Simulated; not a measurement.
The complex Cu vacancy + Al on the Cu site in fcc Cu (the Cu site; Cu 2.57 Å away) and its isolated parts, neutral cells.

All values below come from PBE, PAW (plane waves to 420 eV). Set-up: 32-site cell; 6×6×6 shifted k-points; no Hubbard U; energies good to tenths of an eV; the relaxation kept the symmetry of the starting site.

| defect | charge | E_f, elements as references (eV) |
|---|---|---|
| Cu vacancy | 0 | 1.11 |
| Al on the Cu site | 0 | -0.73 |
| Cu vacancy + Al on the Cu site | 0 | 0.30 |

Binding energy, the parts less the complex: 1.11 + -0.73 − (0.30) = 0.08 eV, within the error of this cell, so no clear binding.
